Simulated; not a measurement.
```xyz
24
Lattice="3.5702 0.0000 0.0000 0.0000 3.5702 0.0000 0.0000 0.0000 29.4833" Properties=species:S:1:pos:R:3 pbc="T T T"
B      0.0000     0.0000    -0.2274
As     1.7851     0.0000     0.9027
B      1.7851     1.7851     2.0653
As     0.0000     1.7851     3.2371
B      0.0000     0.0000     4.4101
As     1.7851     0.0000     5.5821
B      1.7851     1.7851     6.7559
As     0.0000     1.7851     7.9284
B      0.0000     0.0000     9.1051
As     1.7851     0.0000    10.2786
B      1.7851     1.7851    11.4710
As     0.0000     1.7851    12.6113
In     0.0000     0.0000    14.5616
N      1.7851     0.0000    15.7870
In     1.7851     1.7851    17.1027
N      0.0000     1.7851    18.3324
In     0.0000     0.0000    19.6259
N      1.7851     0.0000    20.8723
In     1.7851     1.7851    22.1469
N      0.0000     1.7851    23.4056
In     0.0000     0.0000    24.6687
N      1.7851     0.0000    25.9351
In     1.7851     1.7851    27.1915
N      0.0000     1.7851    28.4811
```

The numbers are results of PBE (plane waves to 420 eV, PAW), not measurements. Scalar-relativistic, without spin–orbit coupling; PBE gaps are too small against experiment. Its k-point mesh 9×9×1, Fermi–Dirac width 0.01 eV.

This cell holds two materials in layers. Name them, and give its gap.

A (001) superlattice of 6 double layers of BAs and 6 of InN (both in the zinc blende type), in-plane lattice that of InN; the cell holds B6As6In6N6; its two interfaces are unlike, and offsets are their mean (InN held in this type, which need not be the stable form).
- strain of bulk BAs held on this lattice, in plane and along the normal = +4.98 %, then -2.41 %
- PBE gap of the superlattice over the mesh and listed points off it = closed, bands overlapping by 0.5 eV, a closing that PBE's small gaps can cause
- slope of the mean potential energy in BAs = -2.2 MV/cm × e
- slope of the mean potential energy in InN = +3.8 MV/cm × e
